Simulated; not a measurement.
A structure of Sc-slab on WS2 (a run towards one local minimum of the spacing) (WS2 trigonal-prismatic (1H); facing Sc atop S, held by symmetry; layers strained to one cell) off equilibrium:

```
CELL_PARAMETERS angstrom
      3.15936     0.00000     0.00000
     -1.57968     2.73608     0.00000
      0.00000     0.00000    31.69000
ATOMIC_POSITIONS crystal
  S  0.66667 0.33333 0.28400
  W  0.33333 0.66667 0.33354
  S  0.66667 0.33333 0.38309
  Sc 0.66667 0.33333 0.47460
  Sc 0.00000 0.00000 0.55506
  Sc 0.66667 0.33333 0.63553
  Sc 0.00000 0.00000 0.71600
```

All values below come from PBE+D3(BJ) (plane waves to 420 eV, PAW). No spin–orbit coupling. Its k-point mesh 15×15×1, Fermi–Dirac width 0.05 eV. A dipole correction is on.

Problem. What forces act on the atoms (eV/Å, in the order given)?

Solution. 
| atom | Fx | Fy | Fz |
|---|---|---|---|
| S1 | 0.000 | 0.000 | -0.164 |
| W2 | 0.000 | 0.000 | -0.263 |
| S3 | 0.000 | 0.000 | 0.873 |
| Sc4 | 0.000 | 0.000 | -0.464 |
| Sc5 | 0.000 | 0.000 | -0.137 |
| Sc6 | 0.000 | 0.000 | 0.094 |
| Sc7 | 0.000 | 0.000 | 0.062 |
